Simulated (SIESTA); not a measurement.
One base run on a (001) slab of CsPbF3 (cut from a parent of space group no. 221; 10 atoms in the cell) and variants with one or two settings moved

```yaml
crystal:
  lattice:
    - [4.77480, 0.00000, 0.00000]
    - [0.00000, 4.77480, 0.00000]
    - [0.00000, 0.00000, 23.16220]
  atoms:
    - { symbol: Cs, position: [0.50000, 0.50000, 0.34539] }
    - { symbol: Cs, position: [0.50000, 0.50000, 0.55154] }
    - { symbol: Pb, position: [0.00000, 0.00000, 0.44846] }
    - { symbol: Pb, position: [0.00000, 0.00000, 0.65461] }
    - { symbol: F, position: [0.50000, 0.00000, 0.44846] }
    - { symbol: F, position: [0.00000, 0.50000, 0.44846] }
    - { symbol: F, position: [0.00000, 0.00000, 0.34539] }
    - { symbol: F, position: [0.50000, 0.00000, 0.65461] }
    - { symbol: F, position: [0.00000, 0.50000, 0.65461] }
    - { symbol: F, position: [0.00000, 0.00000, 0.55154] }
```

Base run A: GGA PBE, numerical atomic orbitals DZP, PseudoDojo PBE standard norm-conserving potentials (rewritten from UPF to PSML) (SIESTA 5.4.2), self-consistent single point.

Its settings: XC.functional = GGA; XC.authors = PBE; potentials = PseudoDojo PBE standard; PAO.BasisSize = DZP; PAO.EnergyShift = 0.01 Ry; MeshCutoff = 300 Ry; kgrid.MonkhorstPack = 5 5 1; OccupationFunction = FD; ElectronicTemperature = 1160.45 K; MaxSCFIterations = 150; SCF.Mixer.Method = Broyden; SCF.Mixer.Weight = 0.25; SCF.Mixer.History = 6; SCF.DM.Tolerance = 1.0E-05.

The starting cell comes from a database of published, mostly measured structures (it also holds non-ambient and calculated ones), without a prior relaxation at this level. The slab is cut from that crystal, and its faces are unrelaxed. Spin-orbit coupling is off except in run C. Spin polarisation is off, though cut faces can carry moments; a gap of a slab can lie between surface states. The gap is read only at each run's own k-points and isn't converged: odd meshes miss the zone boundary, and the gap falls from 3.005 eV (D) to 2.548 eV (A) and 2.377 eV (E) as the points change. Gaps of different runs compare only on the same mesh, and even there the shift may differ from that of the true gap. The two faces of this cut differ, and no dipole correction was used. Values carry the incompleteness of an atom-centred basis. The basis of the alkali or alkaline-earth atoms may lack their empty d shell, which can raise the gap.

ΔF is the free energy per atom less that of run A. A dash stands where there is no value to compare (another energy zero or no entropy term, no result, no spin, no clean gap, or a mesh too coarse for one). Absolute energies have different zeros for different potentials, functionals, Hubbard and dispersion terms and are not compared across them.

Run A gave: largest force (eV/Å) 0.843; gap on the mesh (eV) 2.548; k-points 13; valence electrons 88.

Runs:
- B: MeshCutoff: 300 Ry → 150 Ry
- C: pseudopotentials: PseudoDojo PBE standard → PseudoDojo PBE fully relativistic; Spin: default → spin-orbit [GGA PBE with spin-orbit coupling]
- D: kgrid.MonkhorstPack: 5 5 1 → 3 3 1
- E: 1 x 2 x 1 supercell, mesh divided and rounded up; kgrid.MonkhorstPack: 5 5 1 → 5 3 1
- F: XC.functional: GGA → LDA; XC.authors: PBE → PW92; pseudopotentials: PseudoDojo PBE standard → PseudoDojo LDA standard [LDA PW92]
- G: TimeReversalSymmetryForKpoints: default → false
- H: MaxSCFIterations: 150 → 300; SCF.Mixer.Method: Broyden → Pulay; SCF.Mixer.Weight: 0.25 → 0.1; SCF.Mix: default → density

### Question
What does run F change against A?

### Answer
The largest force goes from 0.843 to 0.822 eV/Å and the gap on the mesh goes from 2.548 to 2.712 eV.

### Question
What does run B change against A?

### Answer
The free energy goes down by 1.8 meV/atom, the largest force hardly changes (0.843 to 0.851 eV/Å) and the gap on the mesh hardly changes (2.548 to 2.547 eV).

| run | ΔF (meV/atom) | largest force (eV/Å) | gap on the mesh (eV) | k-points | valence electrons |
|---|---|---|---|---|---|
| A | 0.00 | 0.843 | 2.548 | 13 | 88 |
| B | -1.81 | 0.851 | 2.547 | 13 | 88 |
| C | – | 0.841 | 2.495 | 25 | 88 |
| D | -0.36 | 0.839 | 3.005 | 5 | 88 |
| E | -0.25 | 0.843 | 2.377 | 8 | 176 |
| F | – | 0.822 | 2.712 | 13 | 88 |
| G | 0.00 | 0.843 | 2.548 | 25 | 88 |
| H | 0.00 | 0.843 | 2.548 | 13 | 88 |
